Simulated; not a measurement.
## BeS: response to strain

Base system: BeS in the zinc blende structure (space group F-43m, No. 216; a = 4.8761 Å). Axes: x, y, z lie along the cube axes.

Strains are applied to the cell and any free atomic positions relax.

The values are results of PBE, spin-orbit coupling left out, not measurements.

| uniaxial strain ε_zz (%) | band gap (eV) |
|---|---|
| -3 | 2.82 |
| -2.5 | 2.87 |
| -2 | 2.93 |
| -1.5 | ? |
| -1 | 3.04 |
| -0.5 | 3.09 |
| 0 | 3.15 |

Problem. Fit E_g = E₀ + Dε (ε in %) to the rows shown and predict the withheld row.

Solution. Least squares on the printed values gives E₀ = 3.15 eV, D = 110 meV per % of strain (largest residual 0.00 eV); this predicts 2.98 eV, and the run gives 2.98 eV, in agreement.

No phonon test of stability was made.
